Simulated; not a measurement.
Si in the zinc blende type, held in plane at the (110) lattices named and relaxed along the normal. Left out are strains over 5 % and unequal in-plane strains.

Levels used, each named beside its values: PBE (plane waves to 420 eV, PAW); r2SCAN (plane waves to 500 eV, PAW); PBE with spin-orbit coupling (plane waves to 420 eV, PAW); HSE06 (plane waves to 420 eV, PAW); HSE06 with spin-orbit coupling (plane waves to 420 eV, PAW). Geometries and values that name no level are of the first. Values not marked SOC have no spin–orbit coupling; PBE gaps are too small against experiment. HSE06 ran on meshes of its own (5×4×5, 5×3×4, 4×3×5); its edges and gaps are taken over the mesh and over extra points off it, mostly where PBE has its edges.

```json
[
 {"in-plane lattice of": "Si -3 %", "in-plane strain (%)": "-2.970", "strain along the normal (%)": "1.76"},
 {"in-plane lattice of": "Si -2 %", "in-plane strain (%)": "-1.970", "strain along the normal (%)": "1.10"},
 {"in-plane lattice of": "Si -1 %", "in-plane strain (%)": "-0.9700", "strain along the normal (%)": "0.54"},
 {"in-plane lattice of": "Si +1 %", "in-plane strain (%)": "1.030", "strain along the normal (%)": "-0.44"},
 {"in-plane lattice of": "Si +2 %", "in-plane strain (%)": "2.030", "strain along the normal (%)": "-0.85"},
 {"in-plane lattice of": "Si +3 %", "in-plane strain (%)": "3.030", "strain along the normal (%)": "withheld"},
 {"in-plane lattice of": "MgS", "in-plane strain (%)": "4.170", "strain along the normal (%)": "-1.59"},
 {"in-plane lattice of": "AlAs", "in-plane strain (%)": "4.740", "strain along the normal (%)": "-1.74"},
 {"in-plane lattice of": "ZnSe", "in-plane strain (%)": "4.810", "strain along the normal (%)": "-1.78"}
]
```

Question: Fit y = a + b x to the rows shown by least squares, with x the second column and y the third, and predict the withheld row.

Answer: The fit gives a = 0.222 and b = -0.439, with a root-mean-square miss of 0.146 on the rows shown. At x = 3.030 it predicts -1.11; the run gives -1.20, a miss of +0.09.
